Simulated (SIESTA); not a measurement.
**Input and output of a self-consistent single point for Ta₂Co (I4/mcm, 6 atoms in the cell) (SIESTA)**

Level of theory: GGA PBEsol, numerical atomic orbitals DZP, PseudoDojo PBEsol standard norm-conserving potentials (rewritten from UPF to PSML) in SIESTA.

Input:

```
# files in the folder: Ta.psml Co.psml (PseudoDojo PBEsol standard)
SystemName  Ta2Co
SystemLabel ta2co

NumberOfAtoms                6
NumberOfSpecies              2
%block ChemicalSpeciesLabel
  1 73 Ta
  2 27 Co
%endblock ChemicalSpeciesLabel
LatticeConstant              4.967225 Ang
%block LatticeVectors
    -0.612442561    0.612442561    0.499828375
     0.612442561   -0.612442561    0.499828375
     0.612442561    0.612442561   -0.499828375
%endblock LatticeVectors
AtomicCoordinatesFormat      Ang
%block AtomicCoordinatesAndAtomicSpecies
     4.023838578    0.981698578   -0.000000000  1
    -0.981698578    2.060441422    2.482760000  1
     2.060441422    0.981698578    2.482760000  1
     0.981698578    2.060441422    0.000000000  1
     0.000000000    0.000000000    3.724140000  2
     0.000000000    0.000000000    1.241380000  2
%endblock AtomicCoordinatesAndAtomicSpecies

XC.functional                GGA
XC.authors                   PBEsol
PAO.BasisSize                DZP
PAO.EnergyShift              0.01 Ry
MeshCutoff                   300 Ry
%block kgrid.MonkhorstPack
    6   0   0  0.0
    0   6   0  0.0
    0   0   6  0.0
%endblock kgrid.MonkhorstPack
OccupationFunction           FD
ElectronicTemperature        0.1 eV

MaxSCFIterations             150
SCF.Mixer.Method             Pulay
SCF.Mixer.Weight             0.2
SCF.Mixer.History            8
SCF.DM.Tolerance             1.0E-04
Diag.ParallelOverK           true
WriteForces                  true
Charge.Mulliken              end
```

The program printed (abridged):

```
reinit: Reading from file input.fdf

reinit: System Name: Ta2Co
reinit: System Label: ta2co

coor:   Atomic-coordinates input format  =     Cartesian coordinates
coor:                                          (in Angstroms)

siesta: Atomic coordinates (Bohr) and species
siesta:      7.60395   1.85514  -0.00000  1        1
siesta:     -1.85514   3.89367   4.69174  1        2
siesta:      3.89367   1.85514   4.69174  1        3
siesta:      1.85514   3.89367   0.00000  1        4
siesta:      0.00000   0.00000   7.03760  2        5
siesta:      0.00000   0.00000   2.34587  2        6

siesta: System type = bulk

initatomlists: Number of atoms, orbitals, and projectors:      6   114   164

siesta: ******************** Simulation parameters ****************************
redata: Spin configuration                          = none
redata: Time-Reversal Symmetry                      = T
redata: Number of Atomic Species                    =        2
redata: Mesh Cutoff                                 =   300.0000 Ry
redata: Net charge of the system                    =     0.0000 |e|
redata: Min. number of SCF Iter                     =        0
redata: Max. number of SCF Iter                     =      150
redata: SCF convergence failure will abort job
redata: SCF mix quantity                            = Hamiltonian
redata: Mix DM or H after convergence               =   F
redata: Recompute H after scf cycle                 =   F
redata: Mix DM in first SCF step                    =   T
redata: No kicks to SCF
redata: DM Mixing Weight for Kicks                  =     0.5000
redata: Require Harris convergence for SCF          =   F
redata: Harris energy tolerance for SCF             =     0.000100 eV
redata: Require DM convergence for SCF              =   T
redata: DM tolerance for SCF                        =     0.000100
redata: Require EDM convergence for SCF             =   F
   [... lines left out ...]
diag: Parallel distribution                         =     1 x     1
diag: Used triangular part                          = Lower
diag: Absolute tolerance                            =  0.100E-15
diag: Orthogonalization factor                      =  0.100E-05
diag: Memory factor                                 =  1.0000

superc: Internal auxiliary supercell:     5 x     5 x     5  =     125
superc: Number of atoms, orbitals, and projectors:    750  14250  20500

                        Single-point calculation

superc: Internal auxiliary supercell:     5 x     5 x     5  =     125
superc: Number of atoms, orbitals, and projectors:    750  14250  20500

outcell: Unit cell vectors (Ang):
       -3.042140    3.042140    2.482760
        3.042140   -3.042140    2.482760
        3.042140    3.042140   -2.482760

outcell: Cell vector modules (Ang)   :    4.967225    4.967225    4.967225
outcell: Cell angles (23,13,12) (deg):    104.4674    104.4674    120.0227
outcell: Cell volume (Ang**3)        :     91.9080
new_DM -- step:     1
Initializing Density Matrix...

Attempting to read DM from file... Failed...
DM filled with atomic data:

InitMesh: MESH = 48 x 48 x 48 = 110592
InitMesh: Mesh cutoff (required, used) =   300.000   344.030 Ry

stepf: Fermi-Dirac step function
        iscf     Eharris(eV)        E_KS(eV)     FreeEng(eV)     dDmax    Ef(eV) dHmax(eV)
   scf:    1   -15327.179614   -15375.738166   -15375.953501  1.555571 -2.473499 22.483818
   scf:    2   -15262.440398   -15363.082525   -15363.277878  0.465014 -3.316056 24.861340
   scf:    3   -15403.172270   -15395.447454   -15395.624736  0.268808 -3.170825  4.237803
   scf:    4   -15380.381069   -15392.019775   -15392.230266  0.302088 -3.505380 10.504965
   scf:    5   -15355.241780   -15387.408842   -15387.581701  0.260797 -3.680751 14.528761
   scf:    6   -15398.759487   -15397.327223   -15397.506314  0.139635 -3.626651  0.517487
   [... 3 lines left out ...]
   scf:   10   -15397.343089   -15397.343033   -15397.522956  0.000352 -3.627892  0.049343
   scf:   11   -15397.343017   -15397.343026   -15397.522921  0.000069 -3.628018  0.055447
   scf:   12   -15397.342550   -15397.342969   -15397.523009  0.000938 -3.627448  0.035019
   scf:   13   -15397.343139   -15397.343094   -15397.523065  0.000434 -3.627791  0.007326
   scf:   14   -15397.343069   -15397.343083   -15397.523067  0.000075 -3.627758  0.000051
SCF Convergence by DM+H criterion
max |DM_out - DM_in|         :     0.0000748893
max |H_out - H_in|      (eV) :     0.0000512917
SCF cycle converged after 14 iterations

Using DM_out to compute the final energy and forces

siesta: E_KS(eV) =           -15397.3431

siesta: E_KS - E_eggbox =    -15397.3431

siesta: Atomic forces (eV/Ang):
     1   -0.073900   -0.073900   -0.000130
     2    0.073900    0.073900    0.000130
     3    0.074021   -0.074021   -0.000000
     4   -0.074021    0.074021    0.000000
     5   -0.000050    0.000050    0.000000
     6    0.000050   -0.000050    0.000000
   Tot   -0.000000   -0.000000    0.000000
   Max    0.074021
   Res    0.049307    sqrt( Sum f_i^2 / 3N )
   Max    0.074021    constrained

Stress tensor Voigt[x,y,z,yz,xz,xy] (kbar):       66.37       66.37       81.15        0.13        0.13        0.16
(Free)E + p*V (eV/cell)   -15401.6130
Target enthalpy (eV/cell)   -15397.5231

siesta: Program's energy decomposition (eV):
siesta: Ebs     =     -2839.173106
siesta: Eions   =     19627.942373
siesta: Ena     =      2154.968912
siesta: Ekin    =      5539.232359
siesta: Enl     =      -535.306043
siesta: Eso     =         0.000000
siesta: Edftu   =         0.000000
siesta: DEna    =       177.852227
siesta: DUscf   =         5.684042
siesta: DUext   =         0.000000
siesta: Ex      =     -2915.367418
siesta: Ec      =      -196.464789
siesta: Exc     =     -3111.832206
siesta: Eharris =    -15397.343069
siesta: Etot    =    -15397.343083
siesta: FreeEng =    -15397.523067

siesta: Atomic forces (eV/Ang):
siesta:      1   -0.073900   -0.073900   -0.000130
siesta:      2    0.073900    0.073900    0.000130
siesta:      3    0.074021   -0.074021   -0.000000
siesta:      4   -0.074021    0.074021    0.000000
siesta:      5   -0.000050    0.000050    0.000000
siesta:      6    0.000050   -0.000050    0.000000
siesta: ----------------------------------------
siesta:    Tot   -0.000000   -0.000000    0.000000

siesta: Stress tensor (static) (eV/Ang**3):
siesta:     0.041425    0.000098    0.000081
siesta:     0.000098    0.041425    0.000081
siesta:     0.000081    0.000081    0.050651

   [... lines left out ...]
siesta: Cell volume =         91.907959 Ang**3
siesta:         -71.29743089        -70.54105223  kBar
   [... lines left out ...]
              0.268   0.864   0.910   0.661   0.910   0.776  -0.087  -0.111

             -0.039  -0.111  -0.089
   3 13.098   1.920   1.288  -0.407   1.944   1.946   1.944   0.268   0.245
              0.268   0.864   0.910   0.661   0.910   0.776  -0.087  -0.111

             -0.039  -0.111  -0.089
   4 13.098   1.920   1.288  -0.407   1.944   1.946   1.944   0.268   0.245
              0.268   0.864   0.910   0.661   0.910   0.776  -0.087  -0.111

             -0.039  -0.111  -0.089

Species: Co
Atom  Qatom  Qorb
               3s      4s      4s      3py     3pz     3px     4py     4pz
               4px     3dxy    3dyz    3dz2    3dxz    3dx2-y2 3dxy    3dyz
               3dz2    3dxz    3dx2-y2
   5 16.804   1.902   0.309   0.054   2.006   2.009   2.006   0.339   0.397
              0.339   1.571   1.691   1.425   1.691   1.616  -0.107  -0.115

             -0.110  -0.115  -0.105
   6 16.804   1.902   0.309   0.054   2.006   2.009   2.006   0.339   0.397
              0.339   1.571   1.691   1.425   1.691   1.616  -0.107  -0.115

             -0.110  -0.115  -0.105

mulliken: Qtot =       86.000

Mulliken Atomic Populations:
Atom #   charge [q] valence [e]  Species
     1    -0.097845   13.097845  Ta
     2    -0.097845   13.097845  Ta
     3    -0.097875   13.097875  Ta
     4    -0.097875   13.097875  Ta
     5     0.195719   16.804281  Co
     6     0.195719   16.804281  Co
 Total    -0.000000
```

The run converged in 14 iterations.

The starting cell comes from a database of computed structures (which also holds hypothetical and non-ambient phases and stackings), without a prior relaxation at this level. Spin polarisation is off. Values carry the incompleteness of an atom-centred basis. With a pressure of about -7 GPa the cell is away from its equilibrium volume at this level.

Cost on one core of a shared machine: roughly 40 s.
